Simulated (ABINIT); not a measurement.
**Short convergence ladders for TiB2 (P6mm, 3 atoms in the cell)**

```
CELL_PARAMETERS angstrom
      1.50743    -2.61094     0.00000
      1.50743     2.61094     0.00000
      0.00000     0.00000     3.21385
ATOMIC_POSITIONS crystal
  Ti 0.00000 0.00000 0.01556
  B  0.33333 0.66667 0.50000
  B  0.66667 0.33333 0.50000
```

Base method: PBE, norm-conserving pseudopotentials (PseudoDojo nc-sr-05 PBE standard) (plane waves; ABINIT).

Base settings: pseudos = [Ti.upf, B.upf]; ecut = 42 Ha; ixc = 11; occopt = 3; tsmear = 0.00367493 Ha; ngkpt = 6 6 5; nshiftk = 1; shiftk = 0 0 0; potentials = PseudoDojo nc-sr-05 PBE standard; nband = 14.

The count of work is k-points × plane waves × bands × iterations; it is no time. 

**The k-point mesh**

The second cell is the first with its lattice scaled by 0.98.

Only quantities that move along the ladder and can be compared are tabulated.

| ngkpt | free energy less the last step's (meV/atom) | energy of the compressed cell less the first (meV/atom) | pressure (GPa) | largest difference of a force vector from the last step's (eV/Å) | count of work / last |
|---|---|---|---|---|---|
| 2 2 2 | 210.52 | 46.48 | 6.00 | 1.561 | 0.028 |
| 3 3 3 | -27.73 | 36.79 | 3.13 | 0.072 | 0.085 |
| 4 4 4 | 5.08 | 40.37 | 4.26 | 0.059 | 0.16 |
| 5 5 5 | 4.47 | 40.44 | 4.30 | 0.012 | 0.21 |
| 6 6 5 | 10.24 | 40.84 | 4.43 | 0.050 | 0.30 |
| 10 10 8 | 0.00 | 40.28 | 4.24 | 0.000 | 1.0 |

Coarsest ngkpt that holds the pressure within 0.5 GPa of the last step, with all finer ones: 4 4 4, at 0.16 of the last step's count of work; the step before is off by 1.1 GPa.

Coarsest ngkpt that holds the free energy within 2 meV/atom: not settled: the last two steps still differ by 10 meV/atom, over half the tolerance, so the ladder does not show it.

Coarsest ngkpt that holds the energy of the compressed cell less the first within 2 meV/atom of the last step, with all finer ones: 4 4 4, at 0.16 of the last step's count of work; the step before is off by 3.5 meV/atom.

Two neighbours can agree and both be off: 4 4 4 and 5 5 5 differ by 0.61 meV/atom in the free energy, yet lie about 4.5 meV/atom from the last step.

**The k-point mesh at a smearing width of 0.02 eV**

In this ladder: tsmear = 0.00073499 Ha.

Only quantities that move along the ladder and can be compared are tabulated.

```csv
ngkpt,free energy less the last step's (meV/atom),pressure (GPa),largest difference of a force vector from the last step's (eV/Å),count of work / last
5 5 4,7.87,4.32,0.054,0.037
8 8 6,-1.18,4.11,0.006,0.10
11 11 9,0.02,4.13,0.003,0.20
14 14 11,0.01,4.13,0.003,0.36
20 20 16,0.00,4.12,0.000,1.0
```

Coarsest ngkpt that holds the forces within 0.02 eV/Å of the last step, with all finer ones: 8 8 6, at 0.10 of the last step's count of work; the step before is off by 0.054 eV/Å.

Coarsest ngkpt that holds the free energy within 0.5 meV/atom of the last step, with all finer ones: 11 11 9, at 0.20 of the last step's count of work; the step before is off by 1.2 meV/atom.

Coarsest ngkpt that holds the pressure within 0.05 GPa of the last step, with all finer ones: 8 8 6, at 0.10 of the last step's count of work; the step before is off by 0.20 GPa.

**The k-point mesh at a smearing width of 0.3 eV**

In this ladder: tsmear = 0.0110248 Ha.

Only quantities that move along the ladder and can be compared are tabulated.

```tsv
ngkpt	free energy less the last step's (meV/atom)	pressure (GPa)	largest difference of a force vector from the last step's (eV/Å)	count of work / last
5 5 4	6.56	5.04	0.032	0.11
8 8 6	0.24	4.86	0.002	0.30
11 11 9	0.04	4.86	0.001	0.60
14 14 11	0.00	4.86	0.000	1.0
```

Coarsest ngkpt that holds the forces within 0.02 eV/Å of the last step, with all finer ones: 8 8 6, at 0.30 of the last step's count of work; the step before is off by 0.032 eV/Å.

Coarsest ngkpt that holds the free energy within 1 meV/atom of the last step, with all finer ones: 8 8 6, at 0.30 of the last step's count of work; the step before is off by 6.6 meV/atom.

Coarsest ngkpt that holds the pressure within 0.05 GPa of the last step, with all finer ones: 8 8 6, at 0.30 of the last step's count of work; the step before is off by 0.18 GPa.

On the base run: the starting cell has typed, rounded lattice constants, without a prior relaxation at this level. Its lattice was rescaled by up to half a per cent. One atom was moved a little off its site on purpose. Spin polarisation is off. In the base run, with a pressure of about 4 GPa the cell is away from its equilibrium volume at this level. Without a gap this mesh is coarse (it stands for a supercell whose shortest vector is 16 Å).
